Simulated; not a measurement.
This concerns the formation energy of TiRu (CsCl type, Pm-3m) from the elements. Reaction: Ti (hcp) + Ru (hcp) → TiRu (CsCl type). The sign is products less reactants. The value is per atom of the solid.

TiRu (CsCl type, Pm-3m), 2 atoms in the cell; spin state with PBE: run without spin, k-point mesh 16×16×16 on the run's own vectors.
```xyz
2
Lattice="3.0817 0.0000 0.0000 0.0000 3.0817 0.0000 0.0000 0.0000 3.0817" Properties=species:S:1:pos:R:3 pbc="T T T"
Ti     0.0000     0.0000     0.0000
Ru     1.5408     1.5408     1.5408
```

Ti (hcp, P6₃/mmc), 2 atoms in the cell; spin state with PBE: run without spin, k-point mesh 24×24×14 on the run's own vectors. Conventional cell: a = 2.9399 Å, b = 2.9399 Å, c = 4.6538 Å, α = 90.00°, β = 90.00°, γ = 120.00°.

Ru (hcp, P6₃/mmc), 2 atoms in the cell; spin state with PBE: run without spin, k-point mesh 30×30×14 on the run's own vectors. Conventional cell: a = b = 2.7219 Å, c = 4.2939 Å, α = β = 90.00°, γ = 120.00°.

All numbers come from an electronic-structure code, plane waves with PAW, the program's default PAW set, cutoff 420 eV. The structures are at rest with PBE. Neutral cells; Fermi-Dirac smearing of at most 0.10 eV in the solids, energies taken to zero width. A dispersion term (D3(BJ), or D4 for r2SCAN) was computed beside these levels and is taken off wherever the name lacks it. Static lattices, no vibrational contributions.

### Question
What is the computed value (PBE)?

### Answer
-0.75 eV/atom, for Ti (hcp) + Ru (hcp) → TiRu (CsCl type).
